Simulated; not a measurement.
## Response to strain in KCl

The parent structure is KCl in the rock salt structure (space group Fm-3m, No. 225; a = 6.381 Å). Axes: x, y, z lie along the cube axes.

Strains are applied to the cell and any free atomic positions relax; under biaxial strain the out-of-plane vector relaxes too.

Computed with PBE (PAW; 420 eV plane waves; no spin-orbit coupling).

Candidates:
(a) biaxial strain +1.00 %, plane normal [001], relaxed out of plane
(b) biaxial strain −0.50 %, plane normal [001], relaxed out of plane
(c) biaxial strain −3.00 %, plane normal [001], relaxed out of plane
(d) biaxial strain +3.00 %, plane normal [001], relaxed out of plane

Order them by out-of-plane strain, lowest first.

(d) biaxial strain +3.00 %, plane normal [001], relaxed out of plane (-1.01 %), (a) biaxial strain +1.00 %, plane normal [001], relaxed out of plane (-0.34 %), (b) biaxial strain −0.50 %, plane normal [001], relaxed out of plane (+0.18 %), (c) biaxial strain −3.00 %, plane normal [001], relaxed out of plane (+1.11 %)

Stability against distortions was not tested.
